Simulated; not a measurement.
# Ge (zinc blende type) under epitaxial strain on (001)

In-plane vectors held, the normal and the atoms relaxed at PBE; the relaxation was loose and left some cells at or near their starting height, so strains along the normal can be off by a few tenths of a percent. Materials are held in the type named, stable or not.

Levels used, each named beside its values: PBE (plane waves to 420 eV, PAW); r2SCAN (plane waves to 500 eV, PAW); PBE with spin-orbit coupling (plane waves to 420 eV, PAW); HSE06 (plane waves to 420 eV, PAW); HSE06 with spin-orbit coupling (plane waves to 420 eV, PAW). Geometries and values that name no level are of the first. Values not marked SOC have no spin–orbit coupling; PBE gaps are too small against experiment. HSE06 ran on meshes of its own (5×5×3, 5×5×4, 4×4×3); its edges and gaps are taken over the mesh and over extra points off it, mostly where PBE has its edges. The small gaps under tension (Ge +2 % and +3 %) may close between the points sampled, so their rise with strain isn't settled.

```tsv
in-plane lattice of	strain a1 (%)	strain a2 (%)	strain along the normal (%)	PBE gap (eV)	HSE06 gap (eV)	HSE06+SOC gap (eV)
Si -3 %	-7.88	-7.88	+5.98	0.00	0.06	0.00
Si -1 %	-5.98	-5.98	+4.47	0.00	0.31	0.21
Si	-5.03	-5.03	+3.50	0.00	0.43	0.34
Si +1 %	-4.08	-4.08	+2.79	0.00	0.50	0.42
Ge -2 %	-1.91	-1.91	[?]	0.00	0.47	0.40
Ge +2 %	+2.09	+2.09	-1.58	0.00	0.04	0.07
Ge +3 %	+3.10	+3.10	-2.28	0.00	0.07	0.11
```

Problem. Some entries are withheld; supply them.

Solution. 
- Ge -2 %, strain along the normal (%): +1.26
